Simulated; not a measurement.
**Response to strain in Sr**

Start from Sr in the fcc (Cu type) structure (space group Fm-3m, No. 225; a = 6.029 Å). Axes: x, y, z lie along the cube axes.

Strains are applied to the cell and any free atomic positions relax.

Method: PBE, PAW, 420 eV (no spin-orbit coupling).

Candidates:
(a) uniaxial strain ε_zz = +2.50 %
(b) uniaxial strain ε_zz = −1.50 %
(c) uniaxial strain ε_zz = −3.00 %

Notes on the quantities. energy relative to the base: free energy F.

### Question
Order them by energy relative to the base, lowest first.

### Answer
(b) uniaxial strain ε_zz = −1.50 % (+0.6 meV/atom), (a) uniaxial strain ε_zz = +2.50 % (+1.5 meV/atom), (c) uniaxial strain ε_zz = −3.00 % (+2.3 meV/atom)

Stability against distortions was not tested.
